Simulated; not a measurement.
Results of PBE (plane waves, PAW) for cubic perovskite RbCaF₃ (cubic form, which distorts at low temperature).

Settings: plane-wave cutoff 520 eV, 8×8×8 k mesh, Fermi–Dirac smearing 0.01 eV, scalar-relativistic PAW data made under PBE.

A third-order Birch–Murnaghan fit to the energies gives V0 = 18.398 Å³/atom, B0 = 47.2 GPa, B′ = 4.6.

```
V (Å³/atom)  P (GPa)
-----------  -------
17.294          3.37
17.662           [?]
18.030          1.00
18.398          0.00
18.766           [?]
19.134           [?]
19.502           [?]
```

Problem. Estimate the withheld pressures from this fit; the answers are the runs' own values.

Solution. 
- 17.662, P (GPa): 2.12
- 18.766, P (GPa): -0.89
- 19.134, P (GPa): -1.69
- 19.502, P (GPa): -2.41

The formula P = (3/2) B0 (x^(7/3) − x^(5/3)) [1 + (3/4)(B′ − 4)(x^(2/3) − 1)] with x = V0/V meets the computed pressures within 0.01 GPa when these rounded values are put in.

Note: the relaxation could not lower the start's symmetry, so the cell can be a saddle point above a distorted one.

The computed numbers hold no vibrational or temperature effects.

The program is a first-principles code.
